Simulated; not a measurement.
# Ru: response to strain

The reference is Ru in the hcp (Mg type) structure (space group P6_3/mmc, No. 194; a = 2.722 Å, c = 4.294 Å; relaxed with 0.1 eV smearing). Axes: x lies along a and z along c of the hexagonal cell.

Strains are applied to the cell and any free atomic positions relax; under biaxial strain the out-of-plane vector relaxes too.

All numbers come from an electronic-structure code, PBE, PAW, cutoff 420 eV, without spin-orbit coupling.

Candidates:
(a) biaxial strain −1.50 %, plane normal [001], relaxed out of plane
(b) biaxial strain −1.00 %, plane normal [001], relaxed out of plane
(c) biaxial strain −2.00 %, plane normal [001], relaxed out of plane
(d) biaxial strain +3.00 %, plane normal [001], relaxed out of plane
(e) biaxial strain −3.00 %, plane normal [001], relaxed out of plane

Question: Order them by out-of-plane strain, highest first.

Answer: (e) biaxial strain −3.00 %, plane normal [001], relaxed out of plane (+1.64 %), (c) biaxial strain −2.00 %, plane normal [001], relaxed out of plane (+1.08 %), (a) biaxial strain −1.50 %, plane normal [001], relaxed out of plane (+0.81 %), (b) biaxial strain −1.00 %, plane normal [001], relaxed out of plane (+0.54 %), (d) biaxial strain +3.00 %, plane normal [001], relaxed out of plane (-1.61 %)

Stability against distortions was not tested. The final runs are not spin-polarised.
